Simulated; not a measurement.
**Worked example: self-consistent single point of PbF2 (I4mm, 3 atoms in the cell) in the unnamed code**

Computed with PBEsol, default PAW files made with PBE (plane waves; the unnamed code).

Input:

Unnamed-code input:
```yaml
crystal:
  lattice:
    - [0.000000, 2.955150, 2.955150]
    - [2.955150, 0.000000, 2.955150]
    - [2.955150, 2.955150, 0.000000]
  atoms:
    - { symbol: Pb, position: [0.008460, 0.008460, -0.008460] }
    - { symbol: F, position: [0.250000, 0.250000, 0.250000] }
    - { symbol: F, position: [0.750000, 0.750000, 0.750000] }
basis:
  ecutwfc: 420.0 eV
kpoints:
  mp_grid:
    grid: [7, 7, 7]
hamiltonian:
  xc: pbesol
  pseudopotentials:
    kind: paw
scf:
  occupations:
    method: fermi_dirac
    width: 0.02 eV
output:
  forces: true
  eigenvalues: true
  stress: true
```

Output (repeated stretches shortened):

```
WARN dft: RAYON_NUM_THREADS=1 ignored (pool sized by the plan → 1); use --threads N
Pseudopotentials: kind: paw
Pseudopotential: Pb, paw, valence charge 14
Pseudopotential: F, paw, valence charge 7
Crystal: 3 atoms, lattice volume = 51.614 Å³
Basis set: ecut = 420 eV, 965 PW (Γ), exchange–correlation on 60×60×60 points (8 copies of the dense FFT grid, shifted against one another)
Bands: 18, of which v1, the nominal top of the filled ones, is band 14 counted from 1 (13 counted from 0)
Symmetry: 8 space group operations
Space group: I4mm (ITA 107), of the structure as read, at distance tolerance 3.7e-5 Å
k-points: 40 of 343 (time reversal used)
PAW frozen core: Pb, regenerated for the run's functional, and the local potential with it
PAW frozen core: F, regenerated for the run's functional, and the local potential with it
Initial density: superposition of atomic densities (neutral atoms: chi_scale 0, normalization atom), corrected by the library's trained network
Initial wavefunctions: pseudopotential atomic-orbital guess
Eigensolver: davidson
Functional: x = pbesol(κ = 0.804, μ = 0.12345679012345678), c = pbesol(β = 0.046)
SCF iter   1: F=—  HF=-13357.255374 eV  |F-HF|=—  |Δ(HF+E_count)|=         —  Δρ=1.45e-2  dr2=7.47e-2  ethr=1.77e-3  ⟨swp⟩=6.0  Hψ=3578  notcnv=0
all-band conjugate gradients solve this SCF's bands
preconditioner: auto → none
SCF iter   2: F=—  HF=-13357.243833 eV  |F-HF|=—  |Δ(HF+E_count)|=   1.15e-2  Δρ=9.69e-3  dr2=3.06e-2  ethr=2.67e-4  ⟨swp⟩=2.4  Hψ=1778  notcnv=0
SCF iter   3: F=—  HF=-13357.235215 eV  |F-HF|=—  |Δ(HF+E_count)|=   8.62e-3  Δρ=5.55e-4  dr2=1.09e-4  ethr=1.09e-4  ⟨swp⟩=2.1  Hψ=1265  notcnv=0
SCF iter   4: F=—  HF=-13357.235242 eV  |F-HF|=—  |Δ(HF+E_count)|=   2.64e-5  Δρ=1.65e-4  dr2=5.46e-6  ethr=3.89e-7  ⟨swp⟩=2.0  Hψ=1367  notcnv=0
SCF iter   5: F=—  HF=-13357.235242 eV  |F-HF|=—  |Δ(HF+E_count)|=   3.63e-7  Δρ=5.13e-5  dr2=1.40e-6  ethr=1.95e-8  ⟨swp⟩=2.0  Hψ=1200  notcnv=0
SCF iter   6: F=-13357.235241 eV  HF=-13357.235241 eV  |F-HF|=2.56e-8  |Δ(HF+E_count)|=   6.75e-7  Δρ=1.10e-5  dr2=4.74e-8  ethr=3.57e-10  ⟨swp⟩=4.0  Hψ=3606  notcnv=0
SCF 1 converged in 6 iterations: F = -13357.235241 eV  dr2 = 4.74e-8
SCF converged after 6 iterations
Free energy (F): -13357.235241 eV
Harris-Foulkes:  -13357.235241 eV  (|F-HF|=2.56e-8)
Internal energy: -13357.235241 eV  (E = F + TS)
E sigma→0 (E₀):  -13357.235241 eV
Fermi energy:    7.194410 eV
--- Per-component energies (eV) ---
  E_band       = -123.500518
  E_kinetic    = 697.212936
  E_local      = -2243.234393  (includes V_loc(G=0)·N_el)
  E_nonlocal   = 499.816347
  E_hartree    = 858.838465
  E_xc         = -377.172479
  E_vxc        = -336.309193  (∫ρ·V_xc dr)
  E_paw        = -10638.044315  (= ΣΔE_a)
  E_vpaw       = -458.673071  (= ΣTr[D̂ρ^β])
  E_aug_tail   = 0.004036  (compensation charges beyond the density's cutoff)
  E_ewald      = -2154.802841
  E_core_change = 0.147002  (= ΣΔE_core)
  E_smearing   = -0.000000  (= −TS)
  E_closure    = 0.000000  (closes the sum)
  Σ components = -13357.235241   (vs F -13357.235241, Δ=0.00e0)
--- Forces (eV/Å), atoms counted from 1 ---
  atom   1  Pb    -0.00000000    -0.00000000    -0.06701735
  atom   2  F     -0.00000000     0.00000000     0.03355128
  atom   3  F      0.00000000    -0.00000000     0.03355128
  max |Σ_I F_I| component: 8.52e-5 eV/Å
--- Stress (GPa, compression-positive) ---
       -0.401982       0.000000       0.000000
        0.000000      -0.401982       0.000000
        0.000000       0.000000      -0.378432
  P = ⅓ Tr σ = -0.3941 GPa (-3.941 kbar)
  The stress holds the Pulay correction. Without it, at fixed plane waves, as pw.x and ABINIT print it: P = -0.8966 GPa
--- Band table (eV; the first three rows and the last of 40) ---
  k-point 0: bands = ["-16.0489", "-15.3958", "-9.3775", "-9.3775", "-9.3745", "-9.3083", "-9.3071", "0.3168", "2.4579", "2.4579", "2.4675", "2.9716", "2.9716", "2.9730", "11.6905", "11.7046", "11.7046", "15.5414"]
  k-point 1: bands = ["-16.0080", "-15.4330", "-9.3690", "-9.3689", "-9.3307", "-9.3080", "-9.3070", "-0.0303", "2.3018", "2.4148", "2.4247", "2.9388", "2.9397", "3.4971", "11.0411", "11.8664", "11.8739", "16.6741"]
  k-point 2: bands = ["-15.9043", "-15.5253", "-9.3574", "-9.3568", "-9.2996", "-9.2988", "-9.2356", "-0.6058", "2.0814", "2.3211", "2.3295", "2.8669", "2.8680", "4.3368", "10.2827", "12.2549", "12.2619", "17.9803"]
  k-point 39: bands = ["-15.7422", "-15.6533", "-9.3424", "-9.2874", "-9.2857", "-9.2660", "-9.1425", "-1.5106", "1.3558", "1.4212", "3.1950", "3.3511", "3.4071", "4.9105", "9.6548", "12.3057", "12.8704", "14.1971"]
```

The run converged in 6 iterations.

The starting cell has typed, rounded lattice constants, without a prior relaxation at this level. Its lattice was rescaled by up to half a per cent. One atom was moved a little off its site on purpose. Spin-orbit coupling is off. The unnamed code's pressure includes its estimate of the finite-basis (Pulay) stress. Without the estimate this run gives -0.90 GPa.
